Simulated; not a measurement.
# Worked sum: surface energy of the CdI2(0001) slab, the mean of its two faces

Subject: the surface energy of the CdI2(0001) slab, the mean of its two faces. Reaction: 2 CdI2 (CdI2 type) → cell A.

A: a slab of CdI2 (CdI2 type, P-3m1) cut along (0001), 6 atoms, hexagonal cell of 4.24 Å (15.6 Å²), symmetry P-3m1 within 0.02 Å, 10.3 Å thick under 16 Å of vacuum, in-plane vectors held at the crystal's; planes from bottom to top: (I | Cd | I) × 2, in two layers with no bond between them; all atoms within 0.5 Å of the crystal's sites, in a cell too small to show a reconstruction; spin state with PBE: run without spin.

Setting: static, neutral cells (PAW) whose structures rest at the PBE+D3(BJ) level. The program runs with its default PAW set. Other levels take these structures. The lattices are those relaxed with PBE+D3(BJ), so at other levels the solids can be strained, which adds to the spread. A dispersion term (D3(BJ), or D4 for r2SCAN) was computed beside these levels and is taken off wherever the name lacks it. Spin-orbit coupling is left out.

Total energies of the cells in eV, at zero smearing width. They compare only within one column; the weights balance every element.

```
cell                atoms  weight           PBE           LDA
------------------  -----  ------  ------------  ------------
A: CdI2(0001) slab      6      +1  -46564.01314  -45662.22356
CdI2 (CdI2 type)        3      −2  -23281.98591  -22831.17728
```

PBE: (-46564.01314) − 2 × (-23281.98591) = -0.0413 eV; dividing by 2 × 15.582 Å² and converting at 16.022 J/m² per eV/Å² gives -0.02 J/m².

LDA: (-45662.22356) − 2 × (-22831.17728) = 0.1310 eV; dividing by 2 × 15.582 Å² and converting at 16.022 J/m² per eV/Å² gives 0.07 J/m².
